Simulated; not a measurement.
The reference is Ni in the fcc (Cu type) structure (space group Fm-3m, No. 225; a = 3.5206 Å; ferromagnetic; relaxed with 0.1 eV smearing). Axes: x, y, z lie along the cube axes.

Computed with DFT with PBE, PAW potentials and a 420 eV plane-wave cutoff, no spin-orbit coupling.

For the base:

- Shortest interatomic distance = 2.489 Å
- Band gap = zero

One thing is altered: tensor shear ε_xz = −2.71 % (engineering shear γ = -0.0542); the atoms relax in the strained cell.

Question: What does the calculation give for the shortest interatomic distance, band gap and stress after the change?

Answer: The shortest interatomic distance falls by 0.067 Å to 2.422 Å; the band gap stays zero; the stress (xx, yy, zz, yz, xz, xy; compression positive) amounts to (1.1, -0.2, 1.1, 0.0, 7.2, 0.0) GPa.

Other magnetic orders, which the real material may have, were not ruled out. Stability against distortions was not tested.
